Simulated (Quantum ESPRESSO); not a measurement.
## Input and output of a self-consistent single point for ZnGa2O4 (Fd-3m, 14 atoms in the cell) (Quantum ESPRESSO)

Method of the run: PBE, PseudoDojo standard norm-conserving (PBE) pseudopotentials (plane waves; Quantum ESPRESSO).

This input was run:

```fortran
&control
   calculation = 'scf'
   prefix = 'run'
   outdir = './out'
   pseudo_dir = './'
   tprnfor = .true.
   tstress = .true.
/
&system
   ibrav = 2
   celldm(1) = 15.544652775
   nat = 14
   ntyp = 3
   ecutwfc = 85
   occupations = 'smearing'
   smearing = 'gaussian'
   degauss = 0.0036749
/
&electrons
   conv_thr = 1.0d-9
/
ATOMIC_SPECIES
Zn    65.3800  Zn.upf
Ga    69.7230  Ga.upf
O     15.9990  O.upf
ATOMIC_POSITIONS crystal
Zn    0.000000000    0.000000000    0.000000000
Zn    0.250000000    0.250000000    0.250000000
Ga    0.625000000    0.125000000    0.625000000
Ga    0.125000000    0.625000000    0.625000000
Ga    0.625000000    0.625000000    0.125000000
Ga    0.625000000    0.625000000    0.625000000
O     0.387000000    0.839000000    0.387000000
O     0.411000000    0.863000000    0.863000000
O     0.387000000    0.387000000    0.839000000
O     0.863000000    0.411000000    0.863000000
O     0.387000000    0.387000000    0.387000000
O     0.863000000    0.863000000    0.863000000
O     0.839000000    0.387000000    0.387000000
O     0.863000000    0.863000000    0.411000000
K_POINTS automatic
3 3 3  0 0 0
```

The program printed (abridged):

```
     G-vector sticks info
     --------------------
     sticks:   dense  smooth     PW     G-vecs:    dense   smooth      PW
     Sum        2839    2839    769                99293    99293   14163

     bravais-lattice index     =            2
     lattice parameter (alat)  =      15.5447  a.u.
     unit-cell volume          =     939.0378 (a.u.)^3
     number of atoms/cell      =           14
     number of atomic types    =            3
     number of electrons       =       140.00
     number of Kohn-Sham states=           84
     kinetic-energy cutoff     =      85.0000  Ry
     charge density cutoff     =     340.0000  Ry
     scf convergence threshold =      1.0E-09
     mixing beta               =       0.7000
     number of iterations used =            8  plain     mixing
     Exchange-correlation= PBE
                           (   1   4   3   4   0   0   0)

     crystal axes: (cart. coord. in units of alat)
               a(1) = (  -0.500000   0.000000   0.500000 )
               a(2) = (   0.000000   0.500000   0.500000 )
               a(3) = (  -0.500000   0.500000   0.000000 )

     reciprocal axes: (cart. coord. in units 2 pi/alat)
               b(1) = ( -1.000000 -1.000000  1.000000 )
               b(2) = (  1.000000  1.000000  1.000000 )
               b(3) = ( -1.000000  1.000000 -1.000000 )

     ./Zn.upf
     Pseudo is Norm-conserving + core correction, Zval = 20.0
     Using radial grid of 1326 points,  6 beta functions with:

     ./Ga.upf
     Pseudo is Norm-conserving + core correction, Zval = 13.0
     Using radial grid of 1902 points,  6 beta functions with:

     ./O.upf
     Pseudo is Norm-conserving + core correction, Zval =  6.0
     Using radial grid of  936 points,  5 beta functions with:

     atomic species   valence    mass     pseudopotential
     Zn               20.00    65.38000     Zn( 1.00)
     Ga               13.00    69.72300     Ga( 1.00)
   [... lines left out ...]
         7        O      tau(   7) = (  -0.3870000   0.6130000   0.6130000  )
         8        O      tau(   8) = (  -0.6370000   0.8630000   0.6370000  )
         9        O      tau(   9) = (  -0.6130000   0.6130000   0.3870000  )
        10        O      tau(  10) = (  -0.8630000   0.6370000   0.6370000  )
        11        O      tau(  11) = (  -0.3870000   0.3870000   0.3870000  )
        12        O      tau(  12) = (  -0.8630000   0.8630000   0.8630000  )
        13        O      tau(  13) = (  -0.6130000   0.3870000   0.6130000  )
        14        O      tau(  14) = (  -0.6370000   0.6370000   0.8630000  )

     number of k points=     4  Gaussian smearing, width (Ry)=  0.0037
                       cart. coord. in units 2pi/alat
        k(    1) = (   0.0000000   0.0000000   0.0000000), wk =   0.0740741
        k(    2) = (  -0.3333333   0.3333333  -0.3333333), wk =   0.5925926
        k(    3) = (   0.0000000   0.6666667   0.0000000), wk =   0.4444444
        k(    4) = (   0.6666667  -0.0000000   0.6666667), wk =   0.8888889

     Dense  grid:    99293 G-vectors     FFT dimensions: (  72,  72,  72)

     Initial potential from superposition of free atoms

     starting charge     139.9890, renormalised to     140.0000
     Self-consistent Calculation

     iteration #  1     ecut=    85.00 Ry     beta= 0.70
     Davidson diagonalization with overlap
     ethr =  1.00E-02,  avg # of iterations =  6.2

     total energy              =   -1711.69626113 Ry
     estimated scf accuracy    <       2.97223355 Ry

     iteration #  2     ecut=    85.00 Ry     beta= 0.70
     Davidson diagonalization with overlap
     ethr =  2.12E-03,  avg # of iterations =  3.8

     total energy              =   -1712.55003604 Ry
     estimated scf accuracy    <       2.60124960 Ry

     iteration #  3     ecut=    85.00 Ry     beta= 0.70
     Davidson diagonalization with overlap
     ethr =  1.86E-03,  avg # of iterations =  3.2

     total energy              =   -1713.03739517 Ry
     estimated scf accuracy    <       0.01330491 Ry

   [... 5 blocks of this kind left out ...]

     iteration #  9     ecut=    85.00 Ry     beta= 0.70
     Davidson diagonalization with overlap
     ethr =  7.49E-11,  avg # of iterations =  2.8

     total energy              =   -1713.04323795 Ry
     estimated scf accuracy    <       0.00000004 Ry

     iteration # 10     ecut=    85.00 Ry     beta= 0.70
     Davidson diagonalization with overlap
     ethr =  2.60E-11,  avg # of iterations =  2.0
     End of self-consistent calculation

          k = 0.0000 0.0000 0.0000 ( 12387 PWs)   bands (ev):

  -112.4578-112.4577 -66.6471 -66.6471 -66.6471 -66.6469 -66.6469 -66.6469
    -8.6881  -7.0894  -6.9185  -6.9185  -6.9185  -6.6252  -6.6252  -6.6252
    -2.4653  -2.3965  -2.3965  -2.1941  -2.1941  -2.1941  -2.1849  -2.1849
    -2.1849  -2.0395  -2.0395  -1.9949  -1.9949  -1.9949  -1.8683  -1.8683
    -1.8683  -1.2075  -1.2075  -1.2075   4.0485   4.0485   4.0485   4.0508
     4.3529   4.6554   4.6554   5.8546   5.8546   5.8546   6.0222   6.0222
     6.0222   6.3659   6.3659   7.0664   7.0664   7.9056   7.9056   7.9056
     8.2027   8.2027   8.2027  10.0121  10.0121  10.0346  10.0346  10.0346
    10.0873  10.0873  10.0873  10.1411  10.1411  10.1411  13.3122  16.7743
    16.7743  16.7743  17.2209  18.1642  18.1642  18.1642  19.1349  21.2117
    21.2117  21.2117  22.9507  22.9507

          k =-0.3333 0.3333-0.3333 ( 12395 PWs)   bands (ev):

  -112.4578-112.4578 -66.6471 -66.6471 -66.6471 -66.6470 -66.6469 -66.6469
    -8.4018  -7.4239  -6.9013  -6.9013  -6.8969  -6.7478  -6.6583  -6.6583
    -2.3711  -2.3337  -2.3337  -2.1874  -2.1696  -2.1414  -2.1414  -2.0959
    -2.0959  -2.0730  -2.0055  -2.0055  -1.9985  -1.9985  -1.9134  -1.9134
    -1.8683  -1.4688  -1.4688  -1.2195   4.2144   4.2144   4.2993   4.4057
     4.7286   5.1867   5.1867   5.9196   5.9196   6.0171   6.0661   6.0661
     6.2973   6.2973   6.3593   6.8490   6.8490   7.4985   7.7123   7.7123
     8.2578   8.2578   8.3913   8.5023   9.1051   9.3002   9.3002   9.6262
     9.6262   9.7888  10.0639  10.0639  10.2617  10.2617  15.0328  16.9671
    17.6364  17.8034  17.8034  18.4118  19.1808  19.1808  19.9787  20.8180
    20.8180  21.3735  22.4370  22.4370

   [... 2 blocks of this kind left out ...]

     the Fermi energy is    10.6939 ev

!    total energy              =   -1713.04323795 Ry
     estimated scf accuracy    <          3.5E-10 Ry
     smearing contrib. (-TS)   =      -0.00000000 Ry
     internal energy E=F+TS    =   -1713.04323795 Ry

     The total energy is F=E-TS. E is the sum of the following terms:
   [... lines left out ...]
     atom    2 type  1   force =     0.00000000    0.00000000    0.00000000
     atom    3 type  2   force =     0.00000000    0.00000000    0.00000000
     atom    4 type  2   force =     0.00000000    0.00000000   -0.00000000
     atom    5 type  2   force =     0.00000000   -0.00000000    0.00000000
     atom    6 type  2   force =    -0.00000000   -0.00000000    0.00000000
     atom    7 type  3   force =     0.01361395    0.01361395    0.01361395
     atom    8 type  3   force =     0.01361395    0.01361395   -0.01361395
     atom    9 type  3   force =    -0.01361395    0.01361395   -0.01361395
     atom   10 type  3   force =    -0.01361395   -0.01361395   -0.01361395
     atom   11 type  3   force =     0.01361395   -0.01361395   -0.01361395
     atom   12 type  3   force =    -0.01361395    0.01361395    0.01361395
     atom   13 type  3   force =    -0.01361395   -0.01361395    0.01361395
     atom   14 type  3   force =     0.01361395   -0.01361395    0.01361395

     Total force =     0.066694     Total SCF correction =     0.000027

          total   stress  (Ry/bohr**3)                   (kbar)     P=      166.44
   0.00113145   0.00000000   0.00000000          166.44        0.00        0.00
   0.00000000   0.00113145  -0.00000000            0.00      166.44       -0.00
   0.00000000  -0.00000000   0.00113145            0.00       -0.00      166.44

   JOB DONE.
```

The run converged in 10 iterations.

The starting cell has typed, rounded lattice constants, without a prior relaxation at this level. Its lattice was rescaled by a random factor within 2.5 % of one. With a pressure of about 17 GPa the cell is away from its equilibrium volume at this level.

Cost on one core of a shared machine: roughly 2 min.
